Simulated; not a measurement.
Consider a (001) superlattice of 1 unit cells of CsPbBr3 and 5 of CsSnBr3 (both in the cubic perovskite type), in-plane lattice that of CsSnBr3; the cell holds Cs6Br18Pb1Sn5 (CsPbBr3 and CsSnBr3 held in this type, which need not be the stable form; untilted and non-polar, as the cell's symmetry holds it, where a distortion can lie lower).

Method: PBE (plane waves to 420 eV, PAW). Spin–orbit coupling is left out; with elements this heavy it can move edges by tenths of an eV. Its k-point mesh 5×5×1, Fermi–Dirac width 0.01 eV.

### Question
Predict its period and gap.

### Answer
| Item | Result |
|---|---|
| period | 35.53 Å |
| in-plane lattice vector | 5.890 Å |
| strain of bulk CsPbBr3 held on this lattice, in plane and along the normal | -1.83 %, then +0.56 % |
| PBE gap of the superlattice over the mesh and listed points off it | 0.73 eV |
